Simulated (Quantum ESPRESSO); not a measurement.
**A self-consistent single point of MgH₂ (Cmm2, 6 atoms in the cell) with Quantum ESPRESSO**

Method of the run: PBE, GBRV 1.5 ultrasoft (PBE) pseudopotentials (plane waves; Quantum ESPRESSO).

The input file:

```fortran
&control
  calculation = 'scf',
  prefix = 'MgH2',
  outdir = './tmp',
  pseudo_dir = './',
  verbosity = 'high',
  tprnfor = .true.,
  tstress = .true.,
/
&system
  ibrav = 0,
  nat = 6,
  ntyp = 2,
  ecutwfc = 40,
  ecutrho = 200,
  occupations = 'smearing',
  smearing = 'fermi-dirac',
  degauss = 0.000734986,
/
&electrons
  conv_thr = 1.0d-10,
/
ATOMIC_SPECIES
Mg    24.3050  mg_pbe_v1.4.uspp.F.UPF
H      1.0080  h_pbe_v1.4.uspp.F.UPF
CELL_PARAMETERS bohr
   8.5671867696     0.0000000000     0.0000000000
   0.0000000000     8.5671867696     0.0000000000
   0.0000000000     0.0000000000     5.7240938151
ATOMIC_POSITIONS crystal
Mg    0.0000000000    0.0000000000    0.0165070000
Mg    0.5000000000    0.5000000000    0.5000000000
H     0.3040000000    0.3040000000    0.0000000000
H     0.8040000000    0.1960000000    0.5000000000
H     0.1960000000    0.8040000000    0.5000000000
H     0.6960000000    0.6960000000    0.0000000000
K_POINTS automatic
3 3 5  0 0 0
```

Output (repeated stretches shortened):

```
     Message from routine setup:
     using ibrav=0 with symmetry is DISCOURAGED, use correct ibrav instead
     G-vector sticks info
     --------------------
     sticks:   dense  smooth     PW     G-vecs:    dense   smooth      PW
     Sum        1177     941    277                20025    14395    2321

     bravais-lattice index     =            0
     lattice parameter (alat)  =       8.5672  a.u.
     unit-cell volume          =     420.1295 (a.u.)^3
     number of atoms/cell      =            6
     number of atomic types    =            2
     number of electrons       =        24.00
     number of Kohn-Sham states=           16
     kinetic-energy cutoff     =      40.0000  Ry
     charge density cutoff     =     200.0000  Ry
     scf convergence threshold =      1.0E-10
     mixing beta               =       0.7000
     number of iterations used =            8  plain     mixing
     Exchange-correlation=  SLA  PW   PBX  PBC
                           (   1   4   3   4   0   0   0)

     crystal axes: (cart. coord. in units of alat)
               a(1) = (   1.000000   0.000000   0.000000 )
               a(2) = (   0.000000   1.000000   0.000000 )
               a(3) = (   0.000000   0.000000   0.668142 )

     reciprocal axes: (cart. coord. in units 2 pi/alat)
               b(1) = (  1.000000  0.000000  0.000000 )
               b(2) = (  0.000000  1.000000  0.000000 )
               b(3) = (  0.000000  0.000000  1.496689 )

     ./mg_pbe_v1.4.uspp.F.UPF
     Pseudo is Ultrasoft, Zval = 10.0
     Using radial grid of  821 points,  7 beta functions with:
     Q(r) pseudized with  8 coefficients,  rinner =    1.200   1.200   1.200
                                                       1.200   1.200

     ./h_pbe_v1.4.uspp.F.UPF
     Pseudo is Ultrasoft, Zval =  1.0
     Using radial grid of  615 points,  2 beta functions with:
     Q(r) pseudized with  8 coefficients,  rinner =    0.700

     atomic species   valence    mass     pseudopotential
     Mg               10.00    24.30500     Mg( 1.00)
     H                 1.00     1.00800     H ( 1.00)

      4 Sym. Ops. (no inversion) found

   Cartesian axes

     site n.     atom                  positions (alat units)
         1        Mg     tau(   1) = (   0.0000000   0.0000000   0.0110290  )
         2        Mg     tau(   2) = (   0.5000000   0.5000000   0.3340708  )
         3        H      tau(   3) = (   0.3040000   0.3040000   0.0000000  )
         4        H      tau(   4) = (   0.8040000   0.1960000   0.3340708  )
         5        H      tau(   5) = (   0.1960000   0.8040000   0.3340708  )
         6        H      tau(   6) = (   0.6960000   0.6960000   0.0000000  )

   Crystallographic axes

     site n.     atom                  positions (cryst. coord.)
         1        Mg     tau(   1) = (  0.0000000  0.0000000  0.0165070  )
         2        Mg     tau(   2) = (  0.5000000  0.5000000  0.5000000  )
         3        H      tau(   3) = (  0.3040000  0.3040000  0.0000000  )
         4        H      tau(   4) = (  0.8040000  0.1960000  0.5000000  )
         5        H      tau(   5) = (  0.1960000  0.8040000  0.5000000  )
         6        H      tau(   6) = (  0.6960000  0.6960000  0.0000000  )

     number of k points=    12  Fermi-Dirac smearing, width (Ry)=  0.0007
                       cart. coord. in units 2pi/alat
        k(    1) = (   0.0000000   0.0000000   0.0000000), wk =   0.0444444
        k(    2) = (   0.0000000   0.0000000   0.2993377), wk =   0.0888889
        k(    3) = (   0.0000000   0.0000000   0.5986755), wk =   0.0888889
   [... 9 lines left out ...]

     Dense  grid:    20025 G-vectors     FFT dimensions: (  40,  40,  25)

     Smooth grid:    14395 G-vectors     FFT dimensions: (  36,  36,  24)

     Initial potential from superposition of free atoms

     starting charge      23.3995, renormalised to      24.0000

     Self-consistent Calculation

     iteration #  1     ecut=    40.00 Ry     beta= 0.70
     Davidson diagonalization with overlap

---- Real-time Memory Report at c_bands before calling an iterative solver
           113 MiB given to the printing process from OS
            26 MiB allocation reported by mallinfo(arena+hblkhd)
------------------
     ethr =  1.00E-02,  avg # of iterations =  5.1

     total energy              =    -255.29515279 Ry
     estimated scf accuracy    <       0.55502667 Ry

     iteration #  2     ecut=    40.00 Ry     beta= 0.70
     Davidson diagonalization with overlap

---- Real-time Memory Report at c_bands before calling an iterative solver
           126 MiB given to the printing process from OS
            34 MiB allocation reported by mallinfo(arena+hblkhd)
------------------
     ethr =  2.31E-03,  avg # of iterations =  2.0

     total energy              =    -255.39133208 Ry
     estimated scf accuracy    <       0.01038996 Ry

     iteration #  3     ecut=    40.00 Ry     beta= 0.70
     Davidson diagonalization with overlap

---- Real-time Memory Report at c_bands before calling an iterative solver
           127 MiB given to the printing process from OS
            35 MiB allocation reported by mallinfo(arena+hblkhd)
------------------
     ethr =  4.33E-05,  avg # of iterations =  5.2

     total energy              =    -255.39256575 Ry
     estimated scf accuracy    <       0.00036942 Ry

   [... 3 blocks of this kind left out ...]

     iteration #  7     ecut=    40.00 Ry     beta= 0.70
     Davidson diagonalization with overlap

---- Real-time Memory Report at c_bands before calling an iterative solver
           129 MiB given to the printing process from OS
            36 MiB allocation reported by mallinfo(arena+hblkhd)
------------------
     ethr =  1.65E-10,  avg # of iterations =  2.0

     total energy              =    -255.39259876 Ry
     estimated scf accuracy    <          1.2E-10 Ry

     iteration #  8     ecut=    40.00 Ry     beta= 0.70
     Davidson diagonalization with overlap

---- Real-time Memory Report at c_bands before calling an iterative solver
           129 MiB given to the printing process from OS
            37 MiB allocation reported by mallinfo(arena+hblkhd)
------------------
     ethr =  4.82E-13,  avg # of iterations =  2.1

     End of self-consistent calculation

          k = 0.0000 0.0000 0.0000 (  1835 PWs)   bands (ev):

   -72.0978 -72.0956 -38.8810 -38.8790 -38.8622 -38.8606 -38.8454 -38.8425
    -4.8135   0.1106   0.1123   1.1199   6.2940   6.4914  10.6438  10.6441

     occupation numbers
     1.0000   1.0000   1.0000   1.0000   1.0000   1.0000   1.0000   1.0000
     1.0000   1.0000   1.0000   1.0000   0.0000   0.0000   0.0000   0.0000

          k = 0.0000 0.0000 0.2993 (  1791 PWs)   bands (ev):

   -72.0970 -72.0949 -38.8795 -38.8774 -38.8616 -38.8599 -38.8562 -38.8537
    -4.2234   0.4884   0.4905   1.0455   6.6151   6.9467   9.3241  10.8204

     occupation numbers
     1.0000   1.0000   1.0000   1.0000   1.0000   1.0000   1.0000   1.0000
     1.0000   1.0000   1.0000   1.0000   0.0000   0.0000   0.0000   0.0000

   [... 10 blocks of this kind left out ...]

     the Fermi energy is     1.8657 ev

!    total energy              =    -255.39259876 Ry
     estimated scf accuracy    <          8.0E-11 Ry
     smearing contrib. (-TS)   =       0.00000000 Ry
     internal energy E=F+TS    =    -255.39259876 Ry

     The total energy is F=E-TS. E is the sum of the following terms:
     one-electron contribution =    -221.29584876 Ry
     hartree contribution      =     106.57651587 Ry
     xc contribution           =     -36.71671806 Ry
     ewald contribution        =    -103.95654781 Ry

     convergence has been achieved in   8 iterations

     Forces acting on atoms (cartesian axes, Ry/au):

     atom    1 type  1   force =     0.00000000    0.00000000   -0.00922577
     atom    2 type  1   force =     0.00000000    0.00000000    0.00011962
     atom    3 type  2   force =     0.00054243    0.00054243    0.00033650
     atom    4 type  2   force =     0.00026177   -0.00026177    0.00421658
     atom    5 type  2   force =    -0.00026177    0.00026177    0.00421658
     atom    6 type  2   force =    -0.00054243   -0.00054243    0.00033650

     Total force =     0.011062     Total SCF correction =     0.000001

          total   stress  (Ry/bohr**3)                   (kbar)     P=       -5.87
  -0.00002962  -0.00000256   0.00000000           -4.36       -0.38        0.00
  -0.00000256  -0.00002962   0.00000000           -0.38       -4.36        0.00
   0.00000000   0.00000000  -0.00006057            0.00        0.00       -8.91

   JOB DONE.
```

The run converged in 8 iterations.

The starting cell has typed, rounded lattice constants, without a prior relaxation at this level. Its lattice was rescaled by up to half a per cent. One atom was moved a little off its site on purpose.
